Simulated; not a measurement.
Relaxation of the outer planes of the (111) surface of ScAl3 in its 1x1 cell (cut with top plane 3 Al + Sc, bottom plane 3 Al + Sc), outermost plane spacing 2.37 Å in the ideal cut.

Computed with PBE (plane waves to 420 eV, PAW).

Set-up: 32 atoms, Al24Sc8, 16.6 Å thick at the start; mesh 8x8x1; 0.1 eV smearing; dipole correction on; all atoms relaxed; held to the start's symmetry, so lower structures may exist; no spin, no spin-orbit, no U.

```
plane      atoms  bulk spacing to the next (Å)  relaxed spacing (Å)  change (%)         rumpling (Å)
-----  ---------  ----------------------------  -------------------  ----------  -------------------
1      Sc + 3 Al                         2.371           (withheld)  (withheld)           (withheld)
2      Sc + 3 Al                         2.371                2.400         1.2  0.08 (Al outermost)
```

Problem. What belongs in the gaps?

Solution. 
- 1, relaxed spacing (Å): 2.444
- 1, change (%): 3.1
- 1, rumpling (Å): 0.18 (Al outermost)
